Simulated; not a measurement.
Input and output of a self-consistent single point for CoPd3 (P4mm, 4 atoms in the cell) (unnamed code).

Computed with PBEsol, default PAW files made with PBE (plane waves; the unnamed code).

```xyz
4
Lattice="3.8388 0.0000 0.0000 0.0000 3.8388 0.0000 0.0000 0.0000 3.8388" Properties=species:S:1:pos:R:3 pbc="T T T"
Co     0.0000     0.0000     0.0500
Pd     0.0000     1.9194     1.9194
Pd     1.9194     0.0000     1.9194
Pd     1.9194     1.9194     0.0000
```
Moments meant for the start (each program seeds them in its own way; μB, in the order of the atoms Co Pd Pd Pd): 3.0 1.0 1.0 1.0.

Reference input (self-consistent single point, DFT, PBEsol, plane waves, default PAW files made with PBE): basis.ecutwfc = 420 eV; kpoints.mp_grid.grid = 9 9 9; hamiltonian.xc = pbesol; hamiltonian.pseudopotentials = {kind: paw} (the program's default PAW files); magnetization.spin_polarized = true; scf.occupations.method = fermi_dirac; scf.occupations.width = 0.1 eV. This run's input differs from it in these lines:

Unnamed-code input:
```diff
@@ -14,3 +14,3 @@
 kpoints:
-  mp_grid: { grid: [9, 9, 9] }
+  mp_grid: { grid: [5, 5, 5] }
 hamiltonian:
@@ -21,3 +21,3 @@
 scf:
-  occupations: { method: fermi_dirac, width: 0.1 }
+  occupations: { method: fermi_dirac, width: 0.3 }
 output:
```

Log, with long lists cut:

```
SCF iter   1: F=—  HF=-25817.745711 eV  |F-HF|=—  |Δ(HF+E_count)|=         —  Δρ=1.69e-1 (↑1.44e-1 ↓1.69e-1)  dr2=4.06e1  dr2_m=5.86e0  M=2.577 μB ∫|m|=2.655 μB  β_m=0.30  ethr=3.10e-3  ⟨swp⟩=9.0  Hψ=7105  notcnv=0  defer=2
Mixer restart at iter 1: flushing history
all-band conjugate gradients solve this SCF's bands
preconditioner: auto → Kerker (q_TF=auto, 2.834 Å⁻¹)
   [... lines left out ...]
SCF iter  14: F=—  HF=-25813.499691 eV  |F-HF|=—  |Δ(HF+E_count)|=   1.83e-9  Δρ=1.27e-5 (↑2.61e-6 ↓1.27e-5)  dr2=1.28e-7  dr2_m=1.55e-8  M=2.425 μB ∫|m|=2.588 μB  β_m=0.99  ethr=4.77e-11  ⟨swp⟩=2.0  Hψ=2100  notcnv=0  defer=67
SCF iter  15: F=-25813.499691 eV  HF=-25813.499691 eV  |F-HF|=1.31e-8  |Δ(HF+E_count)|=   4.53e-9  Δρ=4.33e-6 (↑9.27e-7 ↓4.33e-6)  dr2=1.49e-8  dr2_m=1.74e-9  M=2.425 μB ∫|m|=2.588 μB  ethr=4.77e-11  ⟨swp⟩=7.2  Hψ=5064  notcnv=0
SCF 1 converged in 15 iterations: F = -25813.499691 eV  dr2 = 1.49e-8
Magnetization: 2.4251 μB (36.7126 up, 34.2874 down)
Absolute magnetization: 2.5876 μB (∫|ρ↑−ρ↓|, with the PAW one-centre terms)
Spin contamination: 0.1641 ħ² per cell (⟨S²⟩ above its minimum at these occupations)
Per-site moments (μB) at R_I (Å): [(1.9265454419800385, 1.1052243832545792), (0.1876016617047249, 1.1052243832545792), (0.18760166170472495, 1.1052243832545792), (0.18617967215141068, 1.1197125196514375)]
Free energy (F): -25813.499691 eV
Internal energy: -25811.985122 eV  (E = F + TS)
E sigma→0 (E₀):  -25812.742406 eV
Entropy (-TS):   -1.514569 eV (-378.642 meV/atom)
Fermi energy:    19.137718 eV
--- Forces (eV/Å), atoms counted from 1 ---
  atom   1  Co     0.00000000     0.00000000    -0.22950293
   [... lines left out ...]
  atom   4  Pd     0.00000000     0.00000000     0.01834088
--- Stress (GPa, compression-positive) ---
       -3.820029       0.000000       0.000000
        0.000000      -3.820029       0.000000
        0.000000       0.000000      -3.790306
  P = ⅓ Tr σ = -3.8101 GPa (-38.101 kbar)
  The stress holds the Pulay correction. Without it, at fixed plane waves, as pw.x and ABINIT print it: P = -3.8795 GPa
```

The run converged in 15 iterations. Against the reference run the free energy goes down by 183 meV/atom, the pressure goes from -5.28 to -3.81 GPa, the largest force goes from 0.217 to 0.230 eV/Å and the size of the net moment goes from 0.76 to 0.61 μB/atom.

The starting cell comes from a database of computed structures (which also holds hypothetical and non-ambient phases and stackings), without a prior relaxation at this level. Its lattice was rescaled by up to half a per cent. One atom was moved a little off its site on purpose. The moments on Co and Pd were started parallel and stayed so; no other order was tried. With a pressure of about -4 GPa the cell is away from its equilibrium volume at this level. The unnamed code's pressure includes its estimate of the finite-basis (Pulay) stress.
